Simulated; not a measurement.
Bond-angle distributions (per cent of the angles at each element, bins of 10°) of a relaxed model of amorphous In$_{24}$Sb$_{8}$Te$_{16}$ at 6.81 g/cm³. Calculation: PBE-D3(BJ), scalar-relativistic without spin-orbit coupling, PAW (unnamed code default set, large-core Te) (plane waves to 420 eV).

The cell was made by melting and quenching with the CHGNet potential and then relaxed with DFT. The hot cell started wider than the set density and was brought back towards it in steps. It is the lowest in DFT energy of 3 quenches. It is a model cell: composition and starting density were chosen by hand, and all elements were melted together. The geometry includes D3(BJ) dispersion. Its density started from a set value of 6.30 and ended at 6.81 g/cm³. The simulated quench (nominally 53 K/ps over its main leg) is rapid and tends to freeze in more defects than a deposited or slowly cooled glass has. One small periodic cell is one sample of the glass; other quenches scatter about these values. Volume and shape were free in the relaxation. Stress components on the final sampling reach 0.8 GPa. On a 2×2×2 Γ-centred mesh force components of up to 0.36 eV/Å stay, since the relaxation ran on one k-point at (1/4, 1/4, 1/4).

Bonds are counted up to In-In 3.41 Å, In-Sb 3.38 Å, In-Te 3.46 Å, Sb-Sb 3.22 Å, Sb-Te 3.40 Å, Te-Te 3.31 Å.

```csv
angle (°),at In,at Sb,at Te
50-60,2,0,2
60-70,5,7,6
70-80,11,21,15
80-90,24,16,25
90-100,17,15,9
100-110,7,9,9
110-120,6,6,8
120-130,8,4,6
130-140,5,6,3
140-150,4,7,8
150-160,5,4,6
160-170,4,4,3
170-180,1,2,2
```

They go with these counts of neighbours within the cut-offs, cation contacts included: In mean 5.3, most often 5; Sb mean 5.6, most often 5; Te mean 5.1, most often 5.
